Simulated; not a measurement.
## ZnGeP2: response to strain

The parent structure is ZnGeP2 in the chalcopyrite structure (space group I-42d, No. 122).

```
CELL_PARAMETERS angstrom
     -2.74998     2.74998     5.42257
      2.74998    -2.74998     5.42257
      2.74998     2.74998    -5.42257
ATOMIC_POSITIONS crystal
  Zn 0.75000 0.25000 0.50000
  Zn 0.00000 0.00000 0.00000
  Ge 0.25000 0.75000 0.50000
  Ge 0.50000 0.50000 0.00000
  P  0.12831 0.12500 0.50331
  P  0.62169 0.62500 0.49669
  P  0.37500 0.87169 0.99669
  P  0.87500 0.37831 0.00331
```

Cartesian axes are those of the cell as printed.

Strains are applied to the cell and any free atomic positions relax.

The values are results of PBE, PAW, 420 eV (spin-orbit coupling left out), earlier PAW set, not measurements.

Notes on the quantities. pressure: mean of the normal stresses, compression positive; energy relative to the base: free energy F; band gap: an upper bound: an edge found on the path is not a true extremum; the base alone.

| case | pressure | energy relative to the base | band gap | shortest interatomic distance |
|---|---|---|---|---|
| base | 0.00 GPa | 0 meV/atom | 1.14 eV | 4.460 bohr |
| isotropic strain −0.84 % | ___ | +3.1 meV/atom | 1.19 eV | 4.426 bohr |
| uniaxial strain ε_xx = −4.66 % | 3.91 GPa | +17 meV/atom | 0.88 eV | 4.395 bohr |
| uniaxial strain ε_xx = +2.02 % | -1.42 GPa | +3.1 meV/atom | 1.01 eV | 4.482 bohr |
| uniaxial strain ε_zz = +4.69 % | -3.08 GPa | +16 meV/atom | 0.78 eV | ___ |
| tensor shear ε_yz = −1.33 % | 0.03 GPa | +2.8 meV/atom | 0.95 eV | 4.441 bohr |

Question: Some entries are withheld; estimate them.

Answer: 
- isotropic strain −0.84 %, pressure: 2.00 GPa
- uniaxial strain ε_zz = +4.69 %, shortest interatomic distance: 4.531 bohr

Stability against distortions was not tested.
